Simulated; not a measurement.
# CaSe, response to strain

Take CaSe in the rock salt structure (space group Fm-3m, No. 225; a = 5.8685 Å) as the base. Axes: x, y, z lie along the cube axes.

Strains are applied to the cell and any free atomic positions relax; under biaxial strain the out-of-plane vector relaxes too.

Method: PBEsol (PAW; 420 eV plane waves; no spin-orbit coupling).

| biaxial strain, plane normal [111], relaxed out of plane (%) | band gap (eV) |
|---|---|
| -2.5 | 1.69 |
| -2.08 | 1.73 |
| -1.67 | 1.76 |
| -1.25 | ? |
| -0.83 | 1.82 |
| -0.42 | 1.85 |
| 0 | 1.88 |

### Question
Fit E_g = E₀ + Dε (ε in %) to the rows shown and predict the withheld row.

### Answer
Least squares on the printed values gives E₀ = 1.88 eV, D = 74.6 meV per % of strain (largest residual 0.01 eV); this predicts 1.79 eV, and the run gives 1.79 eV, in agreement.

Whether these cells are dynamically stable was not tested.
